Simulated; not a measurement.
The parent structure is TiB₂ (space group P6/mmm, No. 191; a = 3.017 Å, c = 3.185 Å).

It is then changed as follows: Ca takes the place of Ti on all its sites; the structure is relaxed again.

Levels (PAW, earlier PAW set): PBEsol (420 eV, without spin-orbit coupling); r2SCAN (500 eV, no SOC).

The geometry is relaxed with PBEsol.

* **PBEsol pressure**: 0.0 GPa

### Question
What does r2SCAN give at this geometry for the pressure?

### Answer
The pressure goes from zero to 3.2 GPa.

Single points use the geometry relaxed with PBEsol. Their cutoffs differ, which shifts pressures a little. No phonon test of stability was made. For CaB2 in this form, whether it has been made was not checked. The final runs are not spin-polarised.
